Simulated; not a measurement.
Consider Yb in the fcc (Cu type) structure (space group Fm-3m, No. 225; a = 5.067 Å; relaxed with 0.1 eV smearing). Axes: x, y, z lie along the cube axes.

All numbers come from PBEsol (PAW, no SOC), earlier PAW set.

Strains are applied to the cell and any free atomic positions relax; under biaxial strain the out-of-plane vector relaxes too.

One change was made to it. Results:

The pressure goes from zero to 3.9 GPa; the energy grows by 47 meV/atom.

Question: Which of these changes matches the shifts?
A. biaxial strain −2.00 %, plane normal [001], relaxed out of plane
B. isotropic strain −4.69 %
C. biaxial strain +1.48 %, plane normal [111], relaxed out of plane
D. biaxial strain −1.34 %, plane normal [110], relaxed out of plane

Answer: B, isotropic strain −4.69 %. For comparison, the energy relative to the base in the other runs: biaxial strain −2.00 %, plane normal [001], relaxed out of plane gives +1.6 meV/atom; biaxial strain −1.34 %, plane normal [110], relaxed out of plane gives +1.9 meV/atom; biaxial strain +1.48 %, plane normal [111], relaxed out of plane gives +2.4 meV/atom.

The state of the 4f shell was not checked for lower solutions. Whether these cells are dynamically stable was not tested. Seeded moments were not kept for the base. The final runs are not spin-polarised.
